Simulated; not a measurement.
## Al: tensor shear ε_xy = +0.86 %

Start from Al in the fcc (Cu type) structure (space group Fm-3m, No. 225; a = 4.041 Å; relaxed with 0.1 eV smearing). Axes: x, y, z lie along the cube axes.

The change: tensor shear ε_xy = +0.86 % (engineering shear γ = 0.0172), atoms relaxed at fixed cell.

All numbers come from PBE (PAW, spin-orbit coupling left out). k-mesh 28×28×28 (Γ-centred); smearing 0.1 eV (Fermi–Dirac).

| quantity | base | changed | shift |
|---|---|---|---|
| volume per atom | 16.50 Å³ | 16.50 Å³ | 0.00 Å³ |
| space group | Fm-3m (No. 225) | Immm (No. 71) | – |
| energy relative to the base (free energy F) | 0 meV/atom | +0.4 meV/atom | +0.4 meV/atom |
| pressure (mean of the normal stresses, compression positive) | 0.0 GPa | 0.0 GPa | 0.0 GPa |
| band gap | zero | zero | – |
| stress (xx, yy, zz, yz, xz, xy; compression positive) | – | (0.0, 0.0, 0.0, 0.0, 0.0, -0.5) GPa | – |

The cells carry an imposed strain or load. Stability against distortions was not tested.
